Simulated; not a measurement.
Subject: the energy of the reaction as written. Reaction: 2 C (graphite) + H2 (gas) → cell A. The sign is products less reactants.

Cell A: a sheet of composition C2H2 laid out as a (111) plane of C (diamond, Fd-3m), 4 atoms, hexagonal cell of 2.52 Å (5.5 Å²), symmetry P-3m1, 2.7 Å thick under 16 Å of vacuum, in-plane vectors held at the crystal's; planes from bottom to top: H | C × 2 | H; added, foreign or displaced atoms, above the top plane and below the bottom plane: two times H bound to 1 C at 1.11 Å; a model cell; spin state with PBE: run without spin, k-point mesh 13×13×1.
```
CH
1.0
    2.51510     0.00000     0.00000
   -1.25755     2.17814     0.00000
    0.00000     0.00000    18.65373
C H
2 2
Cartesian
  0.00000   1.45209   9.55716
  1.25755   0.72605   9.09657
  0.00000   1.45209  10.66613
  1.25755   0.72605   7.98760
```

Reference: C (graphite, P6₃/mmc), 4 atoms in the cell, k-point mesh 18×18×6 on the run's own vectors. Conventional cell: a = b = 2.465 Å, c = 6.742 Å, α = β = 90.00°, γ = 120.00°.

Reference: an isolated H2 molecule (singlet) in a box of 11 × 11 × 13 Å.

Plane-wave PAW calculations with the program, its default PAW set, cutoff 420 eV, 500 eV for r2SCAN. The structures are at rest with PBE+D3(BJ), within the held lattices; other levels are single points on them. HSE06 runs on coarser k-point meshes, mended by the PBE difference between the two meshes. Some cells are metallic or hold partly filled levels, where a hybrid on a coarse mesh is less sure. Neutral cells; Fermi-Dirac smearing of at most 0.05 eV in the solids, energies taken to zero width. The lattices are those relaxed with PBE+D3(BJ) or held as stated, so at other levels the solids can be strained, which adds to the spread. A dispersion term (D3(BJ), or D4 for r2SCAN) was computed beside these levels and is taken off wherever the name lacks it. No zero-point or thermal terms. Values are for these cell sizes. Cell A has symmetry P-3m1 and got no random move, so less symmetric positions, which may lie lower, weren't tried.

### Question
Predict the value from r2SCAN+D4.

### Answer
-0.38 eV, for 2 C (graphite) + H2 (gas) → cell A.

### Question
List the value at the remaining levels and say how far they part.

### Answer
```json
[
 {"Functional": "PBE", "value (eV)": "-0.42", "less r2SCAN+D4": "-0.04"},
 {"Functional": "PBE+D3(BJ)", "value (eV)": "-0.37", "less r2SCAN+D4": "0.01"},
 {"Functional": "r2SCAN", "value (eV)": "-0.43", "less r2SCAN+D4": "-0.05"},
 {"Functional": "HSE06", "value (eV)": "-0.58", "less r2SCAN+D4": "-0.20"}
]
```

The levels span 0.21 eV, from HSE06 (-0.58) to PBE+D3(BJ) (-0.37).
